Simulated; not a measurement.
The parent structure is MgS in the rock salt structure (space group Fm-3m, No. 225; a = 5.1551 Å).

Modification: a free-standing slab of 1 layer (2 atoms, 2 a layer) is cut normal to [001] (a flat square layer, P4/mmm), with 15 Å of vacuum and the in-plane cell relaxed.

Levels (PAW): PBE-D3(BJ) (420 eV, no spin-orbit coupling); r2SCAN (500 eV, no spin-orbit coupling); HSE06 (420 eV, no spin-orbit coupling).

One geometry, relaxed with PBE-D3(BJ), under each level:

Notes on the quantities. electron mass: in plane; hole mass: in plane.

```json
[
 {"level": "PBE-D3(BJ)", "band gap": "2.65 eV", "lowest conduction level above the VBM at special points": "M 2.65 eV; Γ 2.97 eV; X 4.04 eV", "electron mass": "0.38 mₑ (at M)", "hole mass": "1.3 mₑ (at M)"},
 {"level": "r2SCAN", "band gap": "___", "lowest conduction level above the VBM at special points": "___", "electron mass": "___", "hole mass": "___"},
 {"level": "HSE06", "band gap": "3.72 eV", "lowest conduction level above the VBM at special points": "M 3.72 eV; Γ 3.95 eV; X 5.01 eV", "electron mass": "–", "hole mass": "–"}
]
```

Question: Give the withheld r2SCAN results.

Answer: 
- r2SCAN, band gap: 3.32 eV
- r2SCAN, lowest conduction level above the VBM at special points: M 3.32 eV; Γ 3.62 eV; X 4.53 eV
- r2SCAN, electron mass: 0.39 mₑ (at M)
- r2SCAN, hole mass: 1.2 mₑ (at M)

Single points use the geometry relaxed with PBE-D3(BJ). HSE06 was sampled on its mesh, a few special points and the semilocal edge points, so its gap is an upper bound. Masses are band curvatures over ±0.01 Å⁻¹ around the edge. Whether these cells are dynamically stable was not tested. The base started in Pnma and relaxed to Fm-3m at this level. k-point labels follow each cell's own Brillouin zone.
